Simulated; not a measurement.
Structure of amorphous Si$_{24}$O$_{51}$La$_{2}$ (periodic cell):

```
La2O51Si24
1.0
   10.90570    -0.08115     0.20312
   -0.08115    10.10600     0.42587
    0.20312     0.42587    10.63819
Si O La
24 51 2
Direct
  0.96479   0.50152   0.26792
  0.07872   0.89282   0.75683
  0.32038   0.00619   0.61414
  0.06464   0.95138   0.30461
  0.61740   0.38591   0.18372
  0.68491   0.85327   0.06283
  0.06187   0.33635   0.64438
  0.98541   0.62417   0.71778
  0.70019   0.53543   0.39532
  0.71367   0.72492   0.59094
  0.43156   0.28163   0.01770
  0.31337   0.30982   0.53475
  0.97373   0.21925   0.38566
  0.59293   0.30905   0.56591
  0.31484   0.82593   0.38444
  0.69894   0.15423   0.36118
  0.23694   0.53833   0.32821
  0.00816   0.52244   0.98407
  0.65348   0.21255   0.84639
  0.93285   0.24697   0.90308
  0.90394   0.87124   0.55705
  0.58317   0.90397   0.25575
  0.28896   0.55570   0.02514
  0.96337   0.95533   0.02306
  0.78759   0.26659   0.88830
  0.44670   0.86342   0.31104
  0.61827   0.78132   0.95630
  0.62893   0.05865   0.87493
  0.27898   0.54039   0.18005
  0.59965   0.48712   0.29922
  0.44955   0.35575   0.57696
  0.31270   0.88350   0.52184
  0.95797   0.56275   0.12124
  0.21116   0.34257   0.64495
  0.67273   0.47562   0.06388
  0.83876   0.14786   0.41401
  0.09340   0.73803   0.71707
  0.75468   0.88333   0.56086
  0.88255   0.70243   0.61840
  0.69085   0.42829   0.51838
  0.08671   0.55547   0.33483
  0.01834   0.27638   0.51565
  0.15209   0.56566   0.96643
  0.82668   0.89166   0.02518
  0.58441   0.97150   0.10760
  0.20231   0.89284   0.30531
  0.01629   0.92676   0.16477
  0.29641   0.66454   0.39395
  0.65681   0.00452   0.33648
  0.27798   0.39892   0.40469
  0.43596   0.99879   0.70024
  0.93337   0.59519   0.86360
  0.01773   0.49104   0.65209
  0.06564   0.10696   0.33479
  0.54930   0.30777   0.91159
  0.04560   0.89309   0.90824
  0.67247   0.78229   0.21175
  0.97176   0.33980   0.27525
  0.64697   0.25846   0.69769
  0.35367   0.41950   0.97730
  0.64037   0.66292   0.71000
  0.84206   0.54618   0.34209
  0.70403   0.26191   0.23841
  0.19977   0.98106   0.71694
  0.00317   0.24484   0.76443
  0.30571   0.14827   0.52614
  0.59887   0.19575   0.46661
  0.37649   0.67749   0.96799
  0.97645   0.87438   0.42155
  0.36876   0.14095   0.00475
  0.48598   0.31209   0.15593
  0.67439   0.67711   0.45632
  0.96687   0.94870   0.66568
  0.99223   0.36477   0.97663
  0.96194   0.11330   0.98980
  0.56573   0.57146   0.90431
  0.44568   0.95294   0.91272
```

Methods: PBE, scalar-relativistic without spin-orbit coupling; r2SCAN, scalar-relativistic without spin-orbit coupling; HSE06, scalar-relativistic without spin-orbit coupling. Neutral PBE cell, which sets geometry, pressure and energy: sampling: a 2×2×2 Γ-centred mesh; Fermi-Dirac width 0.02 eV; no spin polarisation. Exact exchange is cut at the faces of this 10 Å cell, which leaves hybrid gaps a finite-size error.

It comes from a melt-quench run on a machine-learned potential (CHGNet), relaxed afterwards by DFT. O atoms were pushed apart during the dynamics, to hinder bonds among them. The hot cell started wider than the set density and was brought back towards it in steps. It is the lowest in DFT energy of 2 quenches. It is a model cell: composition and starting density were chosen by hand, and all elements were melted together. No dispersion term was used. The simulated quench is rapid and tends to freeze in more defects than a deposited or slowly cooled glass has. One small periodic cell is one sample of the glass; other quenches scatter about these values. The volume was held where the preparation left it and the shape relaxed.

Task: Give the pressure, the energy against reference phases and the spacing of the highest filled and lowest empty levels.

Result: 
```yaml
Pressure on a 2×2×2 Γ-centred mesh: -0.52 GPa
Largest force and stress component on that mesh (the relaxation ran on the zone centre alone): 0.04 eV/Å and 0.5 GPa
Energy relative to alpha cristobalite + hexagonal La2O3 (lowest mix at this level among the phases computed, not always the ambient ones): 0.090 eV/atom
Level gap on a 2×2×2 Γ-centred mesh (PBE): 4.26 eV
Level gap at the zone centre (PBE): 4.26 eV
Level gap at the zone centre (r2SCAN): 4.84 eV
Level gap at the zone centre (HSE06): 5.95 eV
Distance between the nearest levels spread over more than a fifth of the atoms or a third of the atoms of their main element (six at least) (PBE, zone centre): 5.20 eV
```

Task: At PBE and the zone centre, how localised are the states just below and above the Fermi level (participation number: the atoms over which a state spreads)?

Result: The highest filled state is spread over 3.0 atoms' worth, largest on O28, with weights by element (charge in smoothed Voronoi cells) O 0.94, Si 0.05, La 0.01. The lowest empty state is spread over 55.3 atoms' worth, largest on Si21, with weights by element (charge in smoothed Voronoi cells) O 0.69, Si 0.26, La 0.05.

At PBE the levels at the filled edge of the gap are localised (band-tail or defect states), and the nearest spread-out levels lie 5.2 eV apart at the zone centre.

Bonds are counted up to Si-Si 2.60 Å, Si-O 2.02 Å, Si-La 3.20 Å, O-O 1.58 Å, O-La 3.00 Å, La-La 3.96 Å. Two cations that share two anions don't count as bonded, nor two that share one unless they lie closer than Si-Si 2.38 Å, Si-La 3.11 Å, La-La 3.85 Å.

Added carriers, by PBE, scalar-relativistic without spin-orbit coupling on the zone centre alone. Charged cells keep the cell fixed and stand in a uniform background, with no image correction, at a width of 0.01 eV; where the count is odd the moment is locked at 1 μB, unless the neutral cell bore moments. Each starts from the undistorted neutral geometry alone. PBE's self-interaction favours spread-out carriers, so it can miss traps that a hybrid finds.

Task: What happens at PBE when the cell takes an extra electron and the atoms relax?

Result: Relaxation lowers the charged cell by 0.03 eV. The largest moves are O61 0.08 Å, O38 0.04 Å, O73 0.04 Å, O59 0.04 Å. The level that holds the added charge spreads over 54.1 atoms' worth, most on Si21 (weight 0.05): a carrier spread over the cell. No bond crosses its cut-off with a change of over 0.15 Å (metal-metal contacts aside). Made neutral again at that geometry, the cell lies +0.04 eV from the neutral start.

Task: What happens at PBE when the cell takes a hole and the atoms relax?

Result: Relaxation lowers the charged cell by 0.25 eV. The largest moves are O25 0.18 Å, O59 0.17 Å, O28 0.17 Å, La77 0.16 Å. The level that was emptied spreads over 4.6 atoms' worth, most on O28 (weight 0.40): a localised (trapped) carrier, which neighbours of that atom can share. No bond crosses its cut-off with a change of over 0.15 Å (metal-metal contacts aside). Made neutral again at that geometry, the cell lies +0.37 eV from the neutral start.
